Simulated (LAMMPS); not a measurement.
Fault surfaces of Si (diamond structure) on several planes, rigid shifts with relaxation along the normal.

Model: classical force field (static), pair style sw, file Si.sw, run in LAMMPS.

```csv
plane,largest on the first line,largest on the surface,first line along
(110),2710 mJ/m²,2710 mJ/m²,[001]
(111) glide set,6374 mJ/m²,6716 mJ/m²,[1-10]
(111) shuffle set,870 mJ/m²,1160 mJ/m²,[1-10]
```

Caution (row (111) glide set): at the largest values the halves have moved well apart along the normal, and these shifts lie off the easy slip path.

Caution (row (111) glide set): potentials that reach first neighbours alone give the stacking fault next to no energy, so partial spacings and core energies hang on the start.
